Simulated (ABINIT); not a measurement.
Worked example: self-consistent single point of Ge₃N₄ (Fd-3m, 14 atoms in the cell) in ABINIT

Method of the run: PBE, norm-conserving pseudopotentials (PseudoDojo nc-sr-05 PBE standard) (plane waves; ABINIT).

Input:

```
# Ge3N4, PseudoDojo nc-sr-05 PBE standard
pp_dirpath "./"
pseudos "Ge.upf, N.upf"
acell 3*1.0 Angstrom
rprim
         0.0000000000    4.0735400000    4.0735400000
         4.0735400000    0.0000000000    4.0735400000
         4.0735400000    4.0735400000    0.0000000000
natom 14
ntypat 2
znucl 32 7
typat 1 1 1 1 1 1 2 2 2 2 2 2 2 2
xred
         0.6250000000    0.6250000000    0.6250000000
         0.1250000000    0.6250000000    0.6250000000
         0.6250000000    0.6250000000    0.1250000000
         0.6250000000    0.1250000000    0.6250000000
         0.0000000000    0.0000000000    0.0000000000
         0.2500000000    0.2500000000    0.2500000000
         0.3831600000    0.8505200000    0.3831600000
         0.8668400000    0.8668400000    0.8668400000
         0.8505200000    0.3831600000    0.3831600000
         0.8668400000    0.8668400000    0.3994800000
         0.3831600000    0.3831600000    0.8505200000
         0.3994800000    0.8668400000    0.8668400000
         0.3831600000    0.3831600000    0.3831600000
         0.8668400000    0.3994800000    0.8668400000
ecut 42
occopt 1
nband 64
kptopt 1
ngkpt 6 6 6
nshiftk 1
shiftk 0 0 0
nstep 60
tolvrs 1.0e-12
diemac 12
prtwf 0
prtden 0
prtvol 1
enunit 2
```

The program printed (abridged):

```
 Symmetries : space group Fd -3 m (#227); Bravais cF (face-center cubic)

 -outvars: echo values of preprocessed input variables --------
            acell      1.8897261329E+00  1.8897261329E+00  1.8897261329E+00 Bohr
           diemac      1.20000000E+01
             ecut      4.20000000E+01 Hartree
           enunit           2
              ixc     -101130
         kptrlatt        6    0    0      0    6    0      0    0    6
          kptrlen      6.53186353E+01
            natom          14
            nband          64
            ngfft          64      64      64
             nkpt          16
            nstep          60
             nsym          48
           ntypat           2
            rprim      0.0000000000E+00  4.0735400000E+00  4.0735400000E+00
                       4.0735400000E+00  0.0000000000E+00  4.0735400000E+00
                       4.0735400000E+00  4.0735400000E+00  0.0000000000E+00
          spgroup         227
           tolvrs      1.00000000E-12
            typat      1  1  1  1  1  1  2  2  2  2  2  2  2  2
             xred      6.2500000000E-01  6.2500000000E-01  6.2500000000E-01
                       1.2500000000E-01  6.2500000000E-01  6.2500000000E-01
                       6.2500000000E-01  6.2500000000E-01  1.2500000000E-01
                       6.2500000000E-01  1.2500000000E-01  6.2500000000E-01
                       0.0000000000E+00  0.0000000000E+00  0.0000000000E+00
                       2.5000000000E-01  2.5000000000E-01  2.5000000000E-01
                       3.8316000000E-01  8.5052000000E-01  3.8316000000E-01
                       8.6684000000E-01  8.6684000000E-01  8.6684000000E-01
                       8.5052000000E-01  3.8316000000E-01  3.8316000000E-01
                       8.6684000000E-01  8.6684000000E-01  3.9948000000E-01
                       3.8316000000E-01  3.8316000000E-01  8.5052000000E-01
                       3.9948000000E-01  8.6684000000E-01  8.6684000000E-01
                       3.8316000000E-01  3.8316000000E-01  3.8316000000E-01
                       8.6684000000E-01  3.9948000000E-01  8.6684000000E-01
            znucl       32.00000    7.00000

== DATASET  1 ==================================================================

 Real(R)+Recip(G) space primitive vectors, cartesian coordinates (Bohr,Bohr^-1):
 R(1)=  0.0000000  7.6978750  7.6978750  G(1)= -0.0649530  0.0649530  0.0649530
 R(2)=  7.6978750  0.0000000  7.6978750  G(2)=  0.0649530 -0.0649530  0.0649530
 R(3)=  7.6978750  7.6978750  0.0000000  G(3)=  0.0649530  0.0649530 -0.0649530
 Unit cell volume ucvol=  9.1231026E+02 bohr^3
 Angles (23,13,12)=  6.00000000E+01  6.00000000E+01  6.00000000E+01 degrees

 getcut: wavevector=  0.0000  0.0000  0.0000  ngfft=  64  64  64
         ecut(hartree)=     42.000   => boxcut(ratio)=   2.01514

12 -101130 2 -1 1560                          pspcod,pspxc,lmax,lloc,mmax
     nproj     2     2     2

12 -101130 1 -1 1058                          pspcod,pspxc,lmax,lloc,mmax
     nproj     2     2     0

   2.81661746E+04                                ecore*ucvol(ha*bohr**3)

_setup2: Arith. and geom. avg. npw (full set) are   11861.884   11861.871
--- !BeginCycle
solver: {iscf: 7, nstep: 60, nline: 4, wfoptalg: 0, }
tolerances: {tolvrs: 1.00E-12, }
...

     iter   Etot(hartree)      deltaE(h)  residm     vres2
 ETOT  1  -607.66369471998    -6.077E+02 6.584E-01 5.839E+03
 ETOT  2  -617.47096902429    -9.807E+00 7.460E-02 7.174E+03
 ETOT  3  -618.82124893792    -1.350E+00 5.380E-02 2.547E+02
 ETOT  4  -618.83559072602    -1.434E-02 8.127E-03 2.011E+02
 ETOT  5  -618.86060456299    -2.501E-02 5.423E-03 8.862E+00
 ETOT  6  -618.86121593735    -6.114E-04 3.877E-03 3.308E+00
   [... 5 lines left out ...]
 ETOT 12  -618.86164641158    -6.754E-10 9.982E-04 2.049E-08
 ETOT 13  -618.86164641167    -8.686E-11 7.108E-04 1.018E-09
 ETOT 14  -618.86164641169    -2.217E-11 8.469E-04 1.189E-11
 ETOT 15  -618.86164641168     3.638E-12 5.156E-04 2.840E-11
 ETOT 16  -618.86164641168     1.364E-12 5.859E-04 9.745E-13
 At SCF step   16       vres2   =  9.75E-13 < tolvrs=  1.00E-12 =>converged.

 Cartesian components of stress tensor (hartree/bohr^3)
  sigma(1 1)= -5.20053815E-04  sigma(3 2)=  0.00000000E+00
  sigma(2 2)= -5.20053815E-04  sigma(3 1)=  0.00000000E+00
  sigma(3 3)= -5.20053815E-04  sigma(2 1)=  0.00000000E+00

 ----iterations are completed or convergence reached----

 reduced coordinates (array xred) for   14 atoms
       0.625000000000      0.625000000000      0.625000000000
       0.125000000000      0.625000000000      0.625000000000
       0.625000000000      0.625000000000      0.125000000000
       0.625000000000      0.125000000000      0.625000000000
       0.000000000000      0.000000000000      0.000000000000
       0.250000000000      0.250000000000      0.250000000000
       0.383160000000      0.850520000000      0.383160000000
       0.866840000000      0.866840000000      0.866840000000
       0.850520000000      0.383160000000      0.383160000000
       0.866840000000      0.866840000000      0.399480000000
       0.383160000000      0.383160000000      0.850520000000
       0.399480000000      0.866840000000      0.866840000000
       0.383160000000      0.383160000000      0.383160000000
       0.866840000000      0.399480000000      0.866840000000
 cartesian forces (eV/Angstrom) at end:
    1     -0.00000000000000    -0.00000000000000     0.00000000000000
    2     -0.00000000000000    -0.00000000000000     0.00000000000000
    3     -0.00000000000000    -0.00000000000000     0.00000000000000
    4     -0.00000000000000    -0.00000000000000     0.00000000000000
    5     -0.00000000000000    -0.00000000000000     0.00000000000000
    6     -0.00000000000000    -0.00000000000000     0.00000000000000
    7      0.13764515585705    -0.13764515585705     0.13764515585705
    8      0.13764515585705     0.13764515585705     0.13764515585705
    9     -0.13764515585705     0.13764515585705     0.13764515585705
   10     -0.13764515585705    -0.13764515585705     0.13764515585705
   11      0.13764515585705     0.13764515585705    -0.13764515585705
   [... lines left out ...]
 Fermi (or HOMO) energy (hartree) =   0.24826   Average Vxc (hartree)=  -0.46787
 Fermi (or HOMO) energy (eV) =   6.75541   Average Vxc (eV)= -12.73148
   [... lines left out ...]
 -17.13597  -17.13597  -17.13597  -17.12034  -17.12034  -17.12034  -17.10682  -17.10682
 -17.10682  -17.07256  -17.07256  -17.03349  -17.03349  -17.03349  -11.71656   -8.70671
  -7.61832   -7.61832   -7.61832   -6.47980   -6.47980   -6.47980   -4.02465   -3.03747
  -2.22917   -2.22917   -2.22917   -0.00103   -0.00103    2.54226    2.54226    2.54226
   4.17496    4.17496    4.17496    5.17572    5.17572    5.17572    6.31383    6.31383
   6.31383    6.43472    6.43472    6.74754    6.74754    6.74754    9.14437    9.33102
 prteigrs : prtvol=0 or 1, do not print more k-points.

--- !EnergyTerms
comment             : Components of total free energy in Hartree
kinetic             :  4.63988096109140E+02
hartree             :  1.45241093132599E+02
xc                  : -1.56274634087548E+02
Ewald energy        : -4.25820757112955E+02
psp_core            :  3.08734604028843E+01
local_psp           : -3.82896651308259E+02
non_local_psp       : -2.93972253547545E+02
total_energy        : -6.18861646411683E+02
total_energy_eV     : -1.68400818167399E+04
band_energy         : -3.80218631486892E+01
...

-Cartesian components of stress tensor (GPa)         [Pressure=  1.5301E+01 GPa]
- sigma(1 1)= -1.53005089E+01  sigma(3 2)=  0.00000000E+00
- sigma(2 2)= -1.53005089E+01  sigma(3 1)=  0.00000000E+00
- sigma(3 3)= -1.53005089E+01  sigma(2 1)=  0.00000000E+00

 Calculation completed.
```

The run converged in 16 iterations.

The starting cell comes from a database of computed structures (which also holds hypothetical and non-ambient phases and stackings), without a prior relaxation at this level. Its lattice was rescaled by a random factor within 2.5 % of one. With a pressure of about 15 GPa the cell is away from its equilibrium volume at this level.

Cost on one core of a shared machine: roughly 10 min.
